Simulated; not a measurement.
What Li interstitial (started 1.71 Å from the nearest host atom), symmetric start does to IrO2

Consider a 12-atom supercell of IrO2 in the rutile structure (space group P4_2/mnm, No. 136; a = 4.488 Å, c = 3.161 Å) at its relaxed geometry.

It is then changed as follows: one Li atom is added in an open site, starting 1.71 Å from the nearest host atom, atoms relaxed at fixed cell.

Calculations: r2SCAN, no spin-orbit coupling. Settings: 8×8×8 k-points, 0.05 eV Fermi–Dirac smearing.

| quantity | base | changed | shift |
|---|---|---|---|
| pressure | 0.0 GPa | 12.3 GPa | +12.3 GPa |
| largest displacement of a host atom from its site in the perfect cell | – | 0.07 Å | – |
| final site of the added atom | – | 4 O at 1.83 Å | – |

Cost of the whole job for the changed cell (relaxation, final SCF and bands): around 30 core-minutes (rough).

In so small a cell the defect repeats every few ångströms: this is an ordered compound, not a dilute defect. The defect started on the symmetric site and kept its symmetry, so it may sit on a saddle. No Hubbard U is applied, and correlation can decide whether such a compound is a metal. The final runs are not spin-polarised. The defect cell is not spin-polarised.
